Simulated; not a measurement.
Start from a 20-atom supercell of KNbO3 in the cubic perovskite structure (space group Pm-3m, No. 221; a = 3.9865 Å) at its relaxed geometry.

All numbers come from PBEsol, scalar-relativistic without spin-orbit coupling.

Base values:

```
Item       Result
--------  -------
Pressure  0.0 GPa
```

Now apply this change: a neutral Nb on a K site (antisite), atoms relaxed at fixed cell, starting from a slightly rattled geometry.

Task: Estimate the effect on the total moment of the cell, largest displacement of a host atom from its site in the perfect cell and pressure.

Result: The total moment of the cell amounts to 1.0 μB; the largest displacement of a host atom from its site in the perfect cell is 0.53 Å; the pressure stays essentially unchanged (0.0 GPa against 0.1 GPa).

Other magnetic orders, which the real material may have, were not ruled out. In so small a cell the defect repeats every few ångströms: this is an ordered compound, not a dilute defect. The mesh was chosen for an insulator and is coarse for the gapless case. No Hubbard U is applied, and correlation can decide whether such a compound is a metal. Many cubic perovskites are stable only at high temperature; tilts and polar distortions were not tested. The defect cell is spin-polarised and ends with 1.0 μB. This is not the structure that KNbO3 has at room temperature and ambient pressure.
